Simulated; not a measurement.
NiSi (Pmmn, No. 59; start mp-999192; another space group than a measured phase of this formula) was calculated with r²SCAN+rVV10 (plane waves, PAW).

Input:

Input:
```yaml
crystal:
  lattice:
    - [2.911486304, 0.0, 0.0]
    - [0.0, 3.2667238272, 0.0]
    - [0.0, 0.0, 4.6331902873]
  atoms:
    - { symbol: Si, position: [0.0, 0.0, 0.1565928735] }
    - { symbol: Si, position: [0.5, 0.5, 0.8434071265] }
    - { symbol: Ni, position: [0.0, 0.0, 0.6564556506] }
    - { symbol: Ni, position: [0.5, 0.5, 0.3435443494] }
basis:
  ecutwfc: 560
  ecutrho_ratio: 4
  xc_grid: 3
kpoints:
  mp_grid: { grid: [18, 16, 12] }
hamiltonian:
  xc: r2scan
  dispersion: rvv10
  pseudopotentials: { paw: { folder: ./paw }, kind: paw }
scf:
  occupations: { method: fermi_dirac, width: 0.05 }
output:
  forces: true
  stress: true
  eigenvalues: true
relax:
  f_tol: 0.004
  escape_saddle: false
  max_steps: 80
  cell: { stress_tol: 0.02, fix: [volume] }
```

Output (set-up and result lines):

```
Relaxation: its limit of steps is 80 (relax.max_steps)
Crystal: 4 atoms, lattice volume = 44.066 Å³
Basis set: ecut = 560 eV, 1331 PW (Γ), exchange–correlation on 72×81×108 points (27 copies of the dense FFT grid, shifted against one another)
Bands: 27, of which v1, the nominal top of the filled ones, is band 22 counted from 1 (21 counted from 0)
Symmetry: 8 space group operations
Space group: Pmmn (ITA 59), of the structure as read, at distance tolerance 3.5e-5 Å
k-points: 630 of 3456
Initial density: superposition of atomic densities (chi_scale 0.1, normalization cell, long waves kept (reshape's long-wave potential 0.00 eV rms))
Functional: x = r2scan, c = r2scan + rvv10(b = 11.95, C = 0.0093); τ floored in thin density (d = 2e-4 eV/Å³)
SCF iter   1: F=—  HF=-12968.143869 eV  |F-HF|=—  |Δ(HF+E_count)|=         —  Δρ=1.10e-1  dr2=5.27e0  dr2_τ=1.95e-1
SCF iter   2: F=—  HF=-12968.019511 eV  |F-HF|=—  |Δ(HF+E_count)|=   1.24e-1  Δρ=9.94e-2  dr2=2.02e0  dr2_τ=1.85e-2
  ...
SCF 1 converged in 10 iterations: F = -12967.555838 eV  dr2 = 4.62e-9
Crystal: 4 atoms, lattice volume = 44.066 Å³
Initial density: handed on by an earlier stage of this run
SCF 2 converged in 6 iterations: F = -12967.556726 eV  dr2 = 8.97e-8
Crystal: 4 atoms, lattice volume = 44.066 Å³
Basis set: ecut = 560 eV, 1335 PW (Γ), exchange–correlation on 72×81×108 points (27 copies of the dense FFT grid, shifted against one another)
SCF 3 converged in 6 iterations: F = -12967.557141 eV  dr2 = 1.09e-7
Crystal: 4 atoms, lattice volume = 44.066 Å³
SCF 4 converged in 6 iterations: F = -12967.557182 eV  dr2 = 8.63e-9
Crystal: 4 atoms, lattice volume = 44.066 Å³
SCF 5 converged in 5 iterations: F = -12967.557183 eV  dr2 = 9.31e-10
Crystal: 4 atoms, lattice volume = 44.066 Å³
SCF iter   5: F=—  HF=-12967.557192 eV  |F-HF|=—  |Δ(HF+E_count)|=  1.09e-11  Δρ=1.45e-7  dr2=7.35e-12  dr2_τ=4.48e-13
SCF iter   6: F=-12967.557192 eV  HF=-12967.557192 eV  |F-HF|=0.00e0  |Δ(HF+E_count)|=  1.09e-11  Δρ=6.71e-8  dr2=1.12e-12  dr2_τ=2.74e-14
SCF 6 converged in 6 iterations: F = -12967.557192 eV  dr2 = 1.12e-12
SCF converged after 6 iterations
Free energy (F): -12967.557192 eV
Internal energy: -12967.549095 eV  (E = F + TS)
E sigma→0 (E₀):  -12967.553143 eV
Fermi energy:    16.619897 eV
--- Forces (eV/Å), atoms counted from 1 ---
  atom   1  Si     0.00000000     0.00000000     0.00040608
  atom   2  Si     0.00000000    -0.00000000    -0.00040608
  atom   3  Ni     0.00000000     0.00000000    -0.00035893
  atom   4  Ni    -0.00000000    -0.00000000     0.00035893
--- Stress (GPa, compression-positive) ---
        3.894994       0.000000       0.000000
        0.000000       3.901562       0.000000
        0.000000       0.000000       3.902867
  P = ⅓ Tr σ = 3.8998 GPa (38.998 kbar)
```

The cell is one volume of an energy–volume scan, off the minimum.

The PAW data were made under PBE.

Note: the run has no spin polarisation, so it can have missed a magnetic state. Note: the relaxation could not lower the start's symmetry, so the cell can be a saddle point above a distorted one.

Computing time: roughly 4 core-minutes.

A start named mp-… is a Materials Project structure, which can be a computed phase never made.
